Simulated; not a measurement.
Given:

```xyz
3
Lattice="4.1885 0.0000 0.0000 2.0943 3.6274 0.0000 2.0943 -1.2091 3.3890" Properties=species:S:1:pos:R:3 pbc="T T T"
Pb     0.0000     0.0000     0.0000
F      4.1885     0.0000     2.5484
F      4.1885     2.4182     0.8406
```

No spin polarisation.

Calculations: PBEsol (PAW, scalar-relativistic without spin-orbit coupling). k-mesh 10×10×10 (Γ-centred); smearing 0.05 eV (Fermi–Dirac).

### Question
What gap character does the calculation give?

### Answer
Indirect, H₀ → F.

### Question
What is the computed pressure (mean of the normal stresses, compression positive)?

### Answer
-0.27 GPa.

Spin-orbit coupling, missing from the scalar runs, can matter with Pb. The cells carry an imposed strain or load. No phonon test of stability was made. The cell was made from PbF2 in the fluorite structure (space group Fm-3m, No. 225) by this change: biaxial strain +0.42 %, plane normal [111], relaxed out of plane.
